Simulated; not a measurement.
Data:

```xyz
8
Lattice="7.3011 -2.1947 0.0000 7.3011 2.1947 0.0000 -1.3103 0.0000 7.5230" Properties=species:S:1:pos:R:3 pbc="T T T"
Te     9.4480     0.0000     4.2577
Te     2.6146     0.0000     0.4577
Te    13.2033     0.0000     2.2224
Te     5.2878     0.0000     6.2166
Zn    13.2911     0.0000     7.5218
Cd     6.6699     0.0000     3.7766
Zn     2.6901     0.0000     5.6832
Zn    10.5871     0.0000     1.8366
```

No spin polarisation.

All numbers come from r2SCAN (plane waves to 500 eV, PAW, no SOC). Settings: 8×8×5 k-points, 0.05 eV Fermi–Dirac smearing.

### Question
Predict the valence-band top at Γ, band gap and gap character.

### Answer
The valence-band top at Γ (three highest levels, from the VBM) comes out as 0.00, -0.04, -0.07 eV. The band gap is 1.49 eV and the gap character (in this cell's own zone, which can be folded) comes out as direct at Γ.

Each cell is one ordered arrangement of few atoms, which overstates ordering effects compared with a random alloy. Spin-orbit coupling, missing from the scalar runs, can matter with Te. No phonon test of stability was made. The cell was made from ZnTe by this change: x(Cd) = 0.25, 8 atoms, Cm.

The program is a quantum-chemistry and plane-wave code.
